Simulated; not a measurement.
The reference is a 10-atom supercell of BaSnO$_{3}$ in the cubic perovskite structure (space group Pm-3m, No. 221) at its relaxed geometry.

```
CELL_PARAMETERS angstrom
      4.13130    -4.13130     0.00000
      0.00000     4.13130    -4.13130
      0.00000     4.13130     4.13130
ATOMIC_POSITIONS crystal
  Ba 0.00000 0.00000 0.00000
  Ba 0.00000 0.50000 0.50000
  Sn 0.50000 0.25000 0.75000
  Sn 0.50000 0.75000 0.25000
  O  0.00000 0.00000 0.50000
  O  0.00000 0.50000 0.00000
  O  0.50000 0.50000 0.50000
  O  0.50000 0.00000 0.00000
  O  0.50000 0.00000 0.50000
  O  0.50000 0.50000 0.00000
```

Method: plane-wave PAW DFT at the r2SCAN level (unnamed code 500 eV), no spin-orbit coupling.

Before the change:

| Item | Result |
|---|---|
| Pressure | 0.0 GPa |

Perturbation: one Ba atom is replaced by Sn, atoms relaxed at fixed cell, starting from a slightly rattled geometry.

Task: Predict the new pressure and shift of the substituted atom off its lattice site.

Result: The pressure goes from zero to -1.4 GPa; the shift of the substituted atom off its lattice site amounts to 0.52 Å.

Other magnetic orders, which the real material may have, were not ruled out. In so small a cell the defect repeats every few ångströms: this is an ordered compound, not a dilute defect. Seeded moments were not kept for Sn on a Ba site (antisite). The defect cell is spin-polarised and ends with 0.0 μB.
